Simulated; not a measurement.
# AlAs: point defects

Take a 16-atom supercell of AlAs in the zinc blende structure (space group F-43m, No. 216) at its relaxed geometry as the base.

```
AlAs
1.0
    0.00000     5.67797     5.67797
    5.67797     0.00000     5.67797
    5.67797     5.67797     0.00000
As Al
8 8
Direct
  0.37500   0.37500   0.37500
  0.37500   0.37500   0.87500
  0.37500   0.87500   0.37500
  0.37500   0.87500   0.87500
  0.87500   0.37500   0.37500
  0.87500   0.37500   0.87500
  0.87500   0.87500   0.37500
  0.87500   0.87500   0.87500
  0.00000   0.00000   0.00000
  0.00000   0.00000   0.50000
  0.00000   0.50000   0.00000
  0.00000   0.50000   0.50000
  0.50000   0.00000   0.00000
  0.50000   0.00000   0.50000
  0.50000   0.50000   0.00000
  0.50000   0.50000   0.50000
```

One neutral defect a cell, atoms relaxed at fixed cell.

Calculations: unnamed code, r2SCAN, PAW, cutoff 500 eV, no spin-orbit coupling.

```csv
variant,pressure,largest displacement of a host atom from its site in the perfect cell
perfect supercell,0.0 GPa,–
Al on a As site (antisite),1.8 GPa,0.07 Å
"As vacancy, symmetric start",-1.8 GPa,0.08 Å
Mg on a Al site,[?],0.07 Å
Nb on a Al site,1.9 GPa,0.07 Å
"As interstitial (started 2.32 Å from the nearest host atom), symmetric start",3.7 GPa,0.63 Å
```

**Question.** Some entries are withheld; estimate them.

**Answer.** 
- Mg on a Al site, pressure: 1.4 GPa

Other magnetic orders, which the real material may have, were not ruled out. The cell is small, so the values are those of an ordered compound at a high defect concentration; dilute-limit values will differ. A case with no gap was solved on a k-mesh chosen for an insulator, which is coarse for it. Defects with a symmetric start kept the site's symmetry and may sit on a saddle; the others started slightly shaken. Starting moments died away, wholly or in part, for As vacancy and Mg on a Al site; another magnetic solution may exist.
